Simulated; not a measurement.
Starting structure for a constructed model of the (111) surface of fcc Ir, p(2x2), one Ir adatom (bottom of the slab: a bare face, its two planes held).

```yaml
crystal:
  lattice:
    - [5.47440, 0.00000, 0.00000]
    - [-2.73720, 4.74097, 0.00000]
    - [0.00000, 0.00000, 30.00000]
  atoms:
    - { symbol: Ir, position: [0.16667, 0.83333, 0.27244] }
    - { symbol: Ir, position: [0.16667, 0.33333, 0.27244] }
    - { symbol: Ir, position: [0.66667, 0.83333, 0.27244] }
    - { symbol: Ir, position: [0.66667, 0.33333, 0.27244] }
    - { symbol: Ir, position: [0.33333, 0.66667, 0.34694] }
    - { symbol: Ir, position: [0.33333, 0.16667, 0.34694] }
    - { symbol: Ir, position: [0.83333, 0.66667, 0.34694] }
    - { symbol: Ir, position: [0.83333, 0.16667, 0.34694] }
    - { symbol: Ir, position: [0.50000, 0.50000, 0.42143] }
    - { symbol: Ir, position: [0.50000, 0.00000, 0.42143] }
    - { symbol: Ir, position: [0.00000, 0.50000, 0.42143] }
    - { symbol: Ir, position: [0.00000, 0.00000, 0.42143] }
    - { symbol: Ir, position: [0.66667, 0.33333, 0.49593] }
    - { symbol: Ir, position: [0.66667, 0.83333, 0.49593] }
    - { symbol: Ir, position: [0.16667, 0.33333, 0.49593] }
    - { symbol: Ir, position: [0.16667, 0.83333, 0.49593] }
    - { symbol: Ir, position: [0.83333, 0.16667, 0.57043] }
    - { symbol: Ir, position: [0.83333, 0.66667, 0.57043] }
    - { symbol: Ir, position: [0.33333, 0.16667, 0.57043] }
    - { symbol: Ir, position: [0.33333, 0.66667, 0.57043] }
    - { symbol: Ir, position: [0.00000, 0.00000, 0.64492] }
    - { symbol: Ir, position: [0.00000, 0.50000, 0.64492] }
    - { symbol: Ir, position: [0.50000, 0.00000, 0.64492] }
    - { symbol: Ir, position: [0.50000, 0.50000, 0.64492] }
    - { symbol: Ir, position: [0.16667, 0.83333, 0.72756] }
```

All values below come from PBE (plane waves to 420 eV, PAW).

Set-up: 25 atoms, 13.7 Å thick at the start with caps and adatoms (thin: gaps and levels are the slab's own); mesh 8x8x1; 0.1 eV smearing; dipole correction on; 8 atoms held, the rest relaxed; start symmetry kept, larger cells not searched; no spin, no spin-orbit, no U. Held atoms (counted from 1): 1, 2, 3, 4, 5, 6, 7, 8.

Question: Which atoms move most when this structure relaxes, how far, and what energy is gained?

Answer: the energy falls by 1.75 eV. In PBE it lies 0.24 eV a 1x1 cell over the lowest computed structure of the same composition (one added row of Ir in 4). Moves over a fifth of the largest (Å, atoms counted from 1):

```tsv
atom	Δx	Δy	Δz
Ir25	0.00	0.00	-0.62
```

Path of the relaxation:

| step | E − E_final (eV) | largest force component (eV/Å) |
|---|---|---|
| 1 | 1.754 | 4.443 |
| 2 | 0.785 | 3.780 |
| 3 | 0.183 | 1.388 |
| 4 | 0.051 | 0.421 |
| 5 | 0.016 | 0.240 |
| 6 | 0.002 | 0.075 |
| 8 | 0.000 | 0.008 |
